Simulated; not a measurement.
The slab is Si(111) 1x1 surface, 6 top atoms, 3 bilayers, bottom bilayer H-capped and fixed, every top atom capped by H; cell 11.5 x 6.6 Å; two neighbouring H replaced by OH; about 7 Å thick over the host's atoms, 18 atoms held. Computed with PBE-D3(BJ) (plane waves to 420 eV, PAW). Sampling: 1x2x1 k points. Some slab states were started with spin and the others were run without it. No spin-orbit coupling. Results hold for this slab, coverage and mesh. Energies are static: no zero-point or thermal part. Each state was relaxed from one prepared geometry.

End state of this step: TMI, bound to one O-H group, takes the H of a neighbouring group, which it binds too. Atoms near the product:

```csv
atom,x (Å),y (Å),z (Å)
Si(1),1.953,3.393,9.594
H(14),-0.018,6.676,11.032
H(45),-1.925,3.337,11.037
O(48),2.080,3.569,11.203
H(49),0.504,4.492,12.805
In(a0),3.481,9.797,12.695
C(a1),0.092,4.849,13.756
H(a2),-0.832,4.306,13.984
H(a3),0.816,4.686,14.564
H(a4),-0.120,5.921,13.679
C(a5),4.526,11.472,13.580
H(a6),3.944,11.866,14.420
H(a7),5.496,11.130,13.964
H(a8),4.675,12.273,12.848
C(a9),2.765,7.906,13.444
H(a10),1.803,8.126,13.926
H(a11),2.593,7.206,12.621
H(a12),3.447,7.466,14.177
```

**Question.** What energy does it take to move CH4 into the gas, one a cell, with the surface relaxed behind it, and what are its closest contacts before it leaves?

**Answer.** 0.18 eV. Its closest contacts to the rest of the cell: H(49)...O(48) 2.43 Å, H(a4)...H(14) 2.75 Å, H(49)...H(14) 2.86 Å.

Here TMI is trimethylindium.
